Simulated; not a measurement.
Starting structure for the (111) surface of germanium, B on one of 4 surface atoms, no caps (bottom of the slab: built like the top, H on every dangling bond, free).

```yaml
crystal:
  lattice:
    - [8.14587, 0.00000, 0.00000]
    - [-4.07294, 7.05453, 0.00000]
    - [0.00000, 0.00000, 28.50000]
  atoms:
    - { symbol: Ge, position: [0.50000, 0.00000, 0.33793] }
    - { symbol: Ge, position: [0.50000, 0.50000, 0.33793] }
    - { symbol: Ge, position: [0.00000, 0.00000, 0.33793] }
    - { symbol: Ge, position: [0.00000, 0.50000, 0.33793] }
    - { symbol: Ge, position: [0.16667, 0.83333, 0.36710] }
    - { symbol: Ge, position: [0.16667, 0.33333, 0.36710] }
    - { symbol: Ge, position: [0.66667, 0.83333, 0.36710] }
    - { symbol: Ge, position: [0.66667, 0.33333, 0.36710] }
    - { symbol: Ge, position: [0.66667, 0.83333, 0.45461] }
    - { symbol: Ge, position: [0.66667, 0.33333, 0.45461] }
    - { symbol: Ge, position: [0.16667, 0.83333, 0.45461] }
    - { symbol: Ge, position: [0.16667, 0.33333, 0.45461] }
    - { symbol: Ge, position: [0.33333, 0.66667, 0.48379] }
    - { symbol: Ge, position: [0.33333, 0.16667, 0.48379] }
    - { symbol: Ge, position: [0.83333, 0.66667, 0.48379] }
    - { symbol: Ge, position: [0.83333, 0.16667, 0.48379] }
    - { symbol: Ge, position: [0.83333, 0.66667, 0.57130] }
    - { symbol: Ge, position: [0.83333, 0.16667, 0.57130] }
    - { symbol: Ge, position: [0.33333, 0.66667, 0.57130] }
    - { symbol: Ge, position: [0.33333, 0.16667, 0.57130] }
    - { symbol: Ge, position: [0.50000, 0.50000, 0.60047] }
    - { symbol: Ge, position: [0.50000, 0.00000, 0.60047] }
    - { symbol: Ge, position: [0.00000, 0.50000, 0.60047] }
    - { symbol: Ge, position: [0.00000, 0.00000, 0.60047] }
    - { symbol: Ge, position: [0.00000, 0.50000, 0.68799] }
    - { symbol: Ge, position: [0.00000, 0.00000, 0.68799] }
    - { symbol: Ge, position: [0.50000, 0.50000, 0.68799] }
    - { symbol: Ge, position: [0.50000, 0.00000, 0.68799] }
    - { symbol: B, position: [0.66667, 0.33333, 0.71716] }
    - { symbol: Ge, position: [0.66667, 0.83333, 0.71716] }
    - { symbol: Ge, position: [0.16667, 0.33333, 0.71716] }
    - { symbol: Ge, position: [0.16667, 0.83333, 0.71716] }
    - { symbol: H, position: [0.50000, 0.00000, 0.28284] }
    - { symbol: H, position: [0.50000, 0.50000, 0.28284] }
    - { symbol: H, position: [0.00000, 0.00000, 0.28284] }
    - { symbol: H, position: [0.00000, 0.50000, 0.28284] }
```

Level of theory: PBE (plane waves to 420 eV, PAW).

Set-up: 36 atoms, 12.4 Å thick at the start with caps and adatoms (thin: gaps and levels are the slab's own); mesh 4x4x1; 0.025 eV smearing; dipole correction on; 8 atoms held, the rest relaxed; start symmetry kept, larger cells not searched; spin-polarised, no spin-orbit, no U. Held atoms (counted from 1): 13, 14, 15, 16, 17, 18, 19, 20.

Which atoms move most when this structure relaxes, how far, and what energy is gained?

the energy falls by 1.77 eV. The run ends with a moment of 2.4 μB a cell, a value that depends on the mesh. In PBE it lies 0.16 eV a 1x1 cell over the lowest computed structure of the same composition (B on one of 4 atoms under the surface, no caps). Moves over a fifth of the largest (Å, atoms counted from 1):

```csv
atom,Δx,Δy,Δz
B29,0.00,0.00,-0.65
Ge25,-0.20,-0.11,0.04
Ge27,0.20,-0.11,0.04
Ge28,0.00,0.23,0.04
```

Path of the relaxation:

```json
[
 {"step": "1", "E − E_final (eV)": "1.766", "largest force component (eV/Å)": "2.721"},
 {"step": "2", "E − E_final (eV)": "0.769", "largest force component (eV/Å)": "1.991"},
 {"step": "3", "E − E_final (eV)": "0.141", "largest force component (eV/Å)": "0.909"},
 {"step": "4", "E − E_final (eV)": "0.009", "largest force component (eV/Å)": "0.217"},
 {"step": "5", "E − E_final (eV)": "0.000", "largest force component (eV/Å)": "0.032"},
 {"step": "6", "E − E_final (eV)": "0.000", "largest force component (eV/Å)": "0.010"}
]
```
